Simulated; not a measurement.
Subject: the formation energy of B2O3 (P3₁21) from the elements. Reaction: 2 B (R-3m) + 3/2 O2 (gas) → B2O3 (P3₁21). Negative: the products are lower in energy. The value is per atom of the solid.

B2O3 (P3₁21), 15 atoms in the cell, k-point mesh 12×12×4 on the run's own vectors.
B2O3 is taken in the trigonal space group P3₁21 (No. 152), Pearson symbol hP15. Lattice parameters: a = 4.404 Å, b = 4.404 Å, c = 8.885 Å, α = 90.00°, β = 90.00°, γ = 120.00°. B on 6c has 3 O at 1.370–1.383 Å (trigonal planar). O1 on 6c is surrounded by 2 B at 1.376–1.383 Å (bent). O2 on 3a sees 2 B at 1.370 Å (bent). (Neighbours: up to the widest gap in distance over summed covalent radii, below 1.35, at either atom.)

B (R-3m), 12 atoms in the cell, k-point mesh 8×8×8 on the run's own vectors. Conventional cell: a = b = 4.898 Å, c = 12.546 Å, α = β = 90.00°, γ = 120.00°.

An isolated O2 molecule (triplet) in a box of 11 × 11 × 13 Å.

All numbers come from an electronic-structure code, plane waves with PAW, its PAW set soft_1, cutoff 420 eV, 500 eV for r2SCAN. The structures are at rest with PBE; other levels are single points on them. HSE06 runs on coarser k-point meshes, mended by the PBE difference between the two meshes. Neutral cells; Fermi-Dirac smearing of at most 0.05 eV in the solids, energies taken to zero width. The lattices are those relaxed with PBE, so at other levels the solids can be strained, which adds to the spread. A dispersion term (D3(BJ), or D4 for r2SCAN) was computed beside these levels and is taken off wherever the name lacks it. Space groups of crystals are read within 0.01 Å. Nuclei at rest; no vibrational terms. No structure search was made; lower ones may exist.

Problem. What is the computed value (HSE06)?

Solution. -2.48 eV/atom, for 2 B (R-3m) + 3/2 O2 (gas) → B2O3 (P3₁21).

Problem. What do the other levels give, and how wide is the spread?

Solution. 
```csv
Level,value (eV/atom),less HSE06
r2SCAN,-2.54,-0.06
```

The levels shown span 0.06 eV/atom, from r2SCAN (-2.54) to HSE06 (-2.48).
